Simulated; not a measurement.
HgF (I4/mmm, No. 139; cell taken from a computed entry), treated with PBE-D3(BJ) (PAW).

Numerical settings: plane-wave cutoff 520 eV, scalar-relativistic PAW data made under PBE.

Computed at the level's own relaxed cell.

Q: Give the computed equilibrium lattice constant a and c axis length.

A: 
* **equilibrium lattice constant a**: 3.752 Å
* **c axis length**: 10.940 Å

Note: the relaxation could not lower the start's symmetry, so the cell can be a saddle point above a distorted one.

Spin–orbit coupling is not included; it can shift volumes and moduli of such heavy elements.

Computed values are for the static lattice.
